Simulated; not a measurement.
Consider GeTe (space group R3m, No. 160; a = 4.162 Å, c = 10.463 Å (hexagonal axes)).

Now apply this change: the cell is scaled by 0.9877 in all directions; the atoms relax in the strained cell.

Levels (PAW): PBEsol (420 eV, no spin-orbit coupling); r2SCAN (500 eV, no spin-orbit coupling); HSE06 (420 eV, no SOC).

One geometry, relaxed with PBEsol, under each level:

| level | band gap | lowest conduction level above the VBM at special points | hole mass | pressure |
|---|---|---|---|---|
| PBEsol | 0.36 eV | L 0.36 eV; T 0.47 eV; H₀ 1.12 eV; H₂ 1.12 eV | – | 1.89 GPa |
| r2SCAN | … | … | … | … |
| HSE06 | 0.46 eV | L 0.46 eV; T 0.57 eV; H₀ 1.34 eV; Γ 3.75 eV | – | – |

### Question
Give the withheld r2SCAN results.

### Answer

- r2SCAN, band gap: 0.27 eV
- r2SCAN, lowest conduction level above the VBM at special points: L 0.27 eV; T 0.32 eV; H₀ 1.07 eV; H₂ 1.07 eV
- r2SCAN, hole mass: 0.88 mₑ along k, 0.038 mₑ across (at T)
- r2SCAN, pressure: 3.91 GPa

Single points use the geometry relaxed with PBEsol. Their cutoffs differ, which shifts pressures a little. HSE06 was sampled on its mesh, a few special points and the semilocal edge points, so its gap is an upper bound. Spin-orbit coupling, missing from the scalar runs, can matter with Te. Effective masses come from finite differences of ±0.01 Å⁻¹. Along k means along the line from Γ to the band edge. No phonon test of stability was made. A zero or small gap of GeTe under isotropic strain −1.23 % can be the functional's error rather than a property of the material.
